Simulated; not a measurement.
# Stackings of HfS2 on PtSe2

Shifts are of the upper layer in fractions of its own cell; each row is held in its registry by symmetry or ends near it. The vacuum step is the top level less the bottom one. Sheets (PtSe2 octahedral (1T); HfS2 octahedral (1T); layers strained to one cell).

Methods: PBE+D3(BJ) (plane waves to 420 eV, PAW); PBE (plane waves to 420 eV, PAW); r2SCAN (plane waves to 500 eV, PAW). Geometries and values that name no level are of the first. Spin–orbit coupling is left out; PBE gaps are too small against experiment. A dipole correction is on.

```
registry and contact                                                      space group  spacing (Å)  energy over the lowest (meV/Å²)  vacuum step (eV)  PBE gap (eV)
------------------------------------------------------------------------  -----------  -----------  -------------------------------  ----------------  ------------
antiparallel, no shift; facing S atop Se                                         P3m1         3.48                              8.6             +0.19          0.82
antiparallel, shifted by (1/3,2/3); facing atoms over hollows or bridges         P3m1         2.93                              2.0             -0.12          0.45
antiparallel, shifted by (2/3,1/3); facing atoms over hollows or bridges         P3m1         2.92                              1.1             -0.03          0.53
parallel, no shift; facing atoms over hollows or bridges                         P3m1          [?]                              0.0             -0.07          0.45
parallel, shifted by (1/3,2/3); facing atoms over hollows or bridges             P3m1         2.95                              1.9             +0.08          0.64
parallel, shifted by (2/3,1/3); facing S atop Se                                 P3m1         3.50                              8.8             +0.12          0.75
```

### Question
Some entries are withheld; supply them.

### Answer

- parallel, no shift; facing atoms over hollows or bridges, spacing (Å): 2.80
